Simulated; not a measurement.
```
ZnGe26Se
1.0
    4.07765     0.00000     0.00000
    0.00000     5.75065     0.00000
    0.00000     0.00000    28.64508
Ge Zn Se
26 1 1
Direct
  0.00000   0.02009   0.00435
  0.50000   0.26794   0.99883
  0.50000   0.49114   0.07304
  0.00000   0.74147   0.07202
  0.00000   0.99596   0.14323
  0.50000   0.24593   0.14443
  0.50000   0.49529   0.21544
  0.00000   0.74537   0.21470
  0.00000   0.99538   0.28607
  0.50000   0.24563   0.28652
  0.50000   0.49529   0.35763
  0.00000   0.74555   0.35742
  0.00000   0.99526   0.42875
  0.50000   0.24555   0.42875
  0.50000   0.49529   0.49988
  0.00000   0.74555   0.50008
  0.00000   0.99538   0.57143
  0.50000   0.24563   0.57099
  0.50000   0.49529   0.64206
  0.00000   0.74537   0.64280
  0.00000   0.99596   0.71427
  0.50000   0.24593   0.71308
  0.50000   0.49114   0.78447
  0.00000   0.74147   0.78548
  0.00000   0.02009   0.85316
  0.50000   0.26794   0.85867
  0.50000   0.51086   0.92875
  0.00000   0.77824   0.92875
```

Computed with PBE (plane waves to 420 eV, PAW). No spin–orbit coupling; PBE gaps are too small against experiment. Its k-point mesh 8×6×1, Fermi–Dirac width 0.01 eV.

Q: This cell holds two materials in layers. Name them, and give its gap.

A: A (110) superlattice of 13 layers of Ge and 1 of ZnSe (both in the zinc blende type), in-plane lattice that of Ge; the cell holds Ge26Zn1Se1; the substrate's cell, relaxed on its own mesh, departs from cubic by 0.3 %.
- strain of bulk ZnSe held on this lattice, in plane and along the normal = +0.59 and +0.31 %, then -0.29 %
- PBE gap of the superlattice over the mesh and listed points off it = closed, bands overlapping by 0.2 eV
